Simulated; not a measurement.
Start of a relaxation of (Ce,Zr)O2 alloy cell Ce3ZrO8 (fluorite start), prepared with a machine-learned potential:

```
CELL_PARAMETERS angstrom
     -0.00434     5.39051     5.38801
      5.38407    -0.00129     5.38495
      5.38542     5.38882    -0.00264
ATOMIC_POSITIONS crystal
  Zr 0.99754 0.99894 0.00298
  Ce 0.00081 0.99947 0.50061
  Ce 0.99945 0.49988 0.99942
  Ce 0.00042 0.49899 0.49996
  Ce 0.49864 0.00011 0.99911
  Zr 0.49984 0.99824 0.50055
  Ce 0.49937 0.49915 0.00045
  Ce 0.50057 0.49890 0.49944
  O  0.11994 0.11796 0.12347
  O  0.13283 0.11659 0.62921
  O  0.12331 0.63685 0.11968
  O  0.12352 0.62593 0.62556
  O  0.63018 0.11998 0.13346
  O  0.62402 0.11725 0.61934
  O  0.62446 0.62492 0.12281
  O  0.62045 0.63678 0.62383
  O  0.37707 0.36248 0.37975
  O  0.37596 0.37212 0.87530
  O  0.37995 0.87900 0.37704
  O  0.36685 0.88432 0.86742
  O  0.87577 0.37471 0.37503
  O  0.87979 0.36019 0.87712
  O  0.86866 0.87839 0.36724
  O  0.87601 0.88263 0.87996
```

All values below come from PBE (plane waves to 420 eV, PAW). Scalar-relativistic, without spin–orbit coupling; the runs are not spin-polarised; cerium has no Hubbard term. Its k-point mesh 4×4×4, Fermi–Dirac width 0.01 eV.

Held fixed: nothing of the cell; free forces relaxed under 0.03 eV/Å.

Q: What does it relax into, and how much energy is released?

A: The energy falls by 0.170 eV, and the end has space group Imma.

```
CELL_PARAMETERS angstrom
     -0.03475     5.38048     5.41520
      5.38042     0.00000     5.38046
      5.41449     5.37982    -0.03406
ATOMIC_POSITIONS crystal
  Zr 0.00659 0.99265 0.00651
  Ce 0.00064 0.99932 0.49908
  Ce 0.00131 0.49781 0.00148
  Ce 0.00064 0.49937 0.49908
  Ce 0.49897 0.99933 0.00081
  Zr 0.49301 0.00601 0.49337
  Ce 0.49898 0.49928 0.00081
  Ce 0.49830 0.50084 0.49842
  O  0.12451 0.13804 0.12453
  O  0.16014 0.11946 0.59937
  O  0.12450 0.61132 0.12453
  O  0.10721 0.62593 0.63933
  O  0.59903 0.11947 0.16042
  O  0.62088 0.09544 0.62096
  O  0.63914 0.62594 0.10740
  O  0.62089 0.66112 0.62096
  O  0.37512 0.38730 0.37536
  O  0.39243 0.37270 0.86057
  O  0.37511 0.86062 0.37538
  O  0.33946 0.87919 0.90055
  O  0.86047 0.37271 0.39250
  O  0.87873 0.33754 0.87894
  O  0.90061 0.87916 0.33946
  O  0.87874 0.90321 0.87892
```
